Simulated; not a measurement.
This concerns the energy of the reaction between neutral defects in AlN (wurtzite, P6₃mc). Reaction: cell B + Al (fcc) → cell A + 1/2 N2 (gas). A negative value means that the right-hand side lies lower.

Cell A: a supercell of 72 sites of AlN (wurtzite, P6₃mc) with In on a N site (4 Al at 2.37–2.39 Å); spin state with PBE: run without spin, k-point mesh 3×3×2.
```
CELL_PARAMETERS angstrom
      9.38928     0.00000     0.00000
     -4.69464     8.13136     0.00000
      0.00000     0.00000    10.03480
ATOMIC_POSITIONS crystal
  Al 0.22709 0.11367 0.24907
  Al 0.11224 0.22279 0.49970
  N  0.21890 0.10621 0.44209
  N  0.11179 0.22256 0.19412
  Al 0.21394 0.10666 0.75421
  Al 0.10920 0.22127 0.00374
  N  0.21397 0.10736 0.94016
  N  0.11033 0.22183 0.69026
  Al 0.22709 0.44676 0.24907
  Al 0.11166 0.55666 0.49971
  N  0.21890 0.44602 0.44209
  N  0.11090 0.55514 0.19389
  Al 0.21394 0.44061 0.75421
  Al 0.11099 0.55531 0.00478
  N  0.21397 0.43994 0.94016
  N  0.11176 0.55685 0.69004
  Al 0.22222 0.77778 0.25041
  Al 0.11166 0.88834 0.49971
  N  0.22222 0.77778 0.44190
  N  0.11090 0.88910 0.19389
  Al 0.22222 0.77778 0.75247
  Al 0.11099 0.88901 0.00478
  N  0.22222 0.77778 0.94299
  N  0.11176 0.88824 0.69004
  Al 0.55324 0.11367 0.24907
  Al 0.42665 0.18663 0.52309
  N  0.55398 0.10621 0.44209
  N  0.43725 0.20784 0.16889
  Al 0.55939 0.10666 0.75421
  Al 0.43845 0.21024 0.98309
  N  0.56006 0.10736 0.94016
  N  0.43919 0.21170 0.70902
  Al 0.55556 0.44444 0.17277
  Al 0.42665 0.57335 0.52309
  In 0.55556 0.44444 0.40859
  N  0.43725 0.56275 0.16889
  Al 0.55556 0.44444 0.73997
  Al 0.43845 0.56155 0.98309
  N  0.55556 0.44444 0.94495
  N  0.43919 0.56081 0.70902
  Al 0.55324 0.77291 0.24907
  Al 0.44334 0.88834 0.49971
  N  0.55398 0.78110 0.44209
  N  0.44486 0.88910 0.19389
  Al 0.55939 0.78606 0.75421
  Al 0.44469 0.88901 0.00478
  N  0.56006 0.78603 0.94016
  N  0.44315 0.88824 0.69004
  Al 0.88889 0.11111 0.25290
  Al 0.77721 0.22279 0.49970
  N  0.88889 0.11111 0.44254
  N  0.77744 0.22256 0.19412
  Al 0.88889 0.11111 0.75119
  Al 0.77873 0.22127 0.00374
  N  0.88889 0.11111 0.94242
  N  0.77817 0.22183 0.69026
  Al 0.88633 0.44676 0.24907
  Al 0.81337 0.57335 0.52309
  N  0.89379 0.44602 0.44209
  N  0.79216 0.56275 0.16889
  Al 0.89334 0.44061 0.75421
  Al 0.78976 0.56155 0.98309
  N  0.89264 0.43994 0.94016
  N  0.78830 0.56081 0.70902
  Al 0.88633 0.77291 0.24907
  Al 0.77721 0.88776 0.49970
  N  0.89379 0.78110 0.44209
  N  0.77744 0.88821 0.19412
  Al 0.89334 0.78606 0.75421
  Al 0.77873 0.89080 0.00374
  N  0.89264 0.78603 0.94016
  N  0.77817 0.88967 0.69026
```

Cell B: a supercell of 72 sites of AlN (wurtzite, P6₃mc) with In on an Al site (4 N at 2.10–2.13 Å); spin state with PBE: run without spin, k-point mesh 3×3×2.
```
CELL_PARAMETERS angstrom
      9.38928     0.00000     0.00000
     -4.69464     8.13136     0.00000
      0.00000     0.00000    10.03480
ATOMIC_POSITIONS crystal
  Al 0.22211 0.11089 0.24944
  Al 0.10759 0.21941 0.49946
  N  0.22241 0.11148 0.44063
  N  0.11015 0.22005 0.18899
  Al 0.22223 0.11113 0.74922
  Al 0.11007 0.22050 0.99976
  N  0.22205 0.11078 0.93955
  N  0.11139 0.22282 0.69055
  Al 0.21854 0.44260 0.24526
  Al 0.10759 0.55484 0.49946
  N  0.20005 0.43336 0.43301
  N  0.11015 0.55677 0.18899
  Al 0.21919 0.44293 0.75525
  Al 0.11007 0.55624 0.99976
  N  0.22005 0.44336 0.94458
  N  0.11139 0.55524 0.69055
  Al 0.22211 0.77789 0.24944
  Al 0.11111 0.88889 0.49924
  N  0.22241 0.77759 0.44063
  N  0.11111 0.88889 0.19035
  Al 0.22223 0.77777 0.74922
  Al 0.11111 0.88889 0.99945
  N  0.22205 0.77795 0.93955
  N  0.11111 0.88889 0.68976
  Al 0.55531 0.11099 0.24966
  Al 0.44516 0.21941 0.49946
  N  0.55580 0.11123 0.44001
  N  0.44323 0.22005 0.18899
  Al 0.55589 0.11128 0.74927
  Al 0.44376 0.22050 0.99976
  N  0.55589 0.11128 0.93949
  N  0.44476 0.22282 0.69055
  Al 0.55740 0.44260 0.24526
  In 0.44444 0.55556 0.50036
  N  0.56664 0.43336 0.43301
  N  0.44444 0.55556 0.19192
  Al 0.55707 0.44293 0.75525
  Al 0.44444 0.55556 0.99964
  N  0.55664 0.44336 0.94458
  N  0.44444 0.55556 0.71252
  Al 0.55740 0.78146 0.24526
  Al 0.44516 0.89241 0.49946
  N  0.56664 0.79995 0.43301
  N  0.44323 0.88985 0.18899
  Al 0.55707 0.78081 0.75525
  Al 0.44376 0.88993 0.99976
  N  0.55664 0.77995 0.94458
  N  0.44476 0.88861 0.69055
  Al 0.88901 0.11099 0.24966
  Al 0.77778 0.22222 0.49870
  N  0.88877 0.11123 0.44001
  N  0.77778 0.22222 0.19029
  Al 0.88872 0.11128 0.74927
  Al 0.77778 0.22222 0.99945
  N  0.88872 0.11128 0.93949
  N  0.77778 0.22222 0.68965
  Al 0.88901 0.44469 0.24966
  Al 0.78059 0.55484 0.49946
  N  0.88877 0.44420 0.44001
  N  0.77995 0.55677 0.18899
  Al 0.88872 0.44411 0.74927
  Al 0.77950 0.55624 0.99976
  N  0.88872 0.44411 0.93949
  N  0.77718 0.55524 0.69055
  Al 0.88911 0.77789 0.24944
  Al 0.78059 0.89241 0.49946
  N  0.88852 0.77759 0.44063
  N  0.77995 0.88985 0.18899
  Al 0.88887 0.77777 0.74922
  Al 0.77950 0.88993 0.99976
  N  0.88922 0.77795 0.93955
  N  0.77718 0.88861 0.69055
```

Reference: Al (fcc, Fm-3m), 1 atom in the cell, k-point mesh 26×26×26 on the run's own vectors. Conventional cell: a = b = c = 4.041 Å, α = β = γ = 90.00°.

Reference: an isolated N2 molecule (singlet) in a box of 11 × 11 × 13 Å.

Plane-wave PAW calculations with the program, its PAW set soft_1, cutoff 420 eV. The structures are at rest with PBE, within the held lattices; other levels are single points on them. HSE06 runs on coarser k-point meshes, mended by the PBE difference between the two meshes. Some cells are metallic or hold partly filled levels, where a hybrid on a coarse mesh is less sure. Neutral cells; Fermi-Dirac smearing of at most 0.10 eV in the solids, energies taken to zero width. The lattices are those relaxed with PBE, so at other levels the solids can be strained, which adds to the spread. Larger cells are relaxed from a start prepared with the learned potential CHGNet, on a coarser mesh till forces fall under 0.03 eV/Å, which some starts already meet. A dispersion term (D3(BJ), or D4 for r2SCAN) was computed beside these levels and is taken off wherever the name lacks it. Space groups of crystals are read within 0.01 Å. No zero-point or thermal terms. Cells are local rest points, mostly with their start's symmetry. The runs are scalar-relativistic, without spin-orbit coupling. No correction for cell size. Cell B has symmetry P3m1 within 0.02 Å and got no random move, so less symmetric positions, which may lie lower, weren't tried.

**Question.** Estimate the value that PBE returns for this input.

**Answer.** 8.64 eV, for cell B + Al (fcc) → cell A + 1/2 N2 (gas).

**Question.** List the value at the remaining levels and say how far they part.

**Answer.** 
```csv
Level,value (eV),less PBE
HSE06,9.38,0.74
```

The levels shown span 0.74 eV, from PBE (8.64) to HSE06 (9.38).
